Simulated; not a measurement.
# ZnInGaO4 (space group R3m, No. 160)

```cif
data_GaInO4Zn
_chemical_formula_sum 'In1 Ga1 Zn1 O4'
_space_group_name_H-M_alt 'P 1'
_space_group_IT_number 1
_cell_length_a 8.79445
_cell_length_b 8.79445
_cell_length_c 8.79445
_cell_angle_alpha 21.725
_cell_angle_beta 21.725
_cell_angle_gamma 21.725
loop_
_space_group_symop_operation_xyz
  'x, y, z'
loop_
_atom_site_label
_atom_site_type_symbol
_atom_site_fract_x
_atom_site_fract_y
_atom_site_fract_z
_atom_site_occupancy
In1 In 0.99705 0.99705 0.99705 1
Ga1 Ga 0.21287 0.21287 0.21287 1
Zn1 Zn 0.78131 0.78131 0.78131 1
O1 O 0.13627 0.13627 0.13627 1
O2 O 0.87883 0.87883 0.87883 1
O3 O 0.28876 0.28876 0.28876 1
O4 O 0.70491 0.70491 0.70491 1
```

Method: PBEsol (PAW; 420 eV plane waves; no spin-orbit coupling). k-mesh 12×12×12 (Γ-centred); smearing 0.05 eV (Fermi–Dirac).

| Item | Value |
|---|---|
| Volume per atom | 11.67 Å³ |
| Density | 6.38 g/cm³ |
| Band gap | 1.17 eV, direct at Γ |
| Electron mass | 0.18 mₑ along c, 0.19 mₑ across |
| Lowest conduction-band minima above the VBM | Γ 1.17 eV |
| Total energy | -2113.511 eV/atom (σ→0; compares only within this code and set-up) |

Masses are band curvatures over ±0.01 Å⁻¹ around the edge. The cell is an ordered model, with Ga and Zn in separate layers; in real InGaZnO4 they share the same sites at random (average space group R-3m). Stability against distortions was not tested.
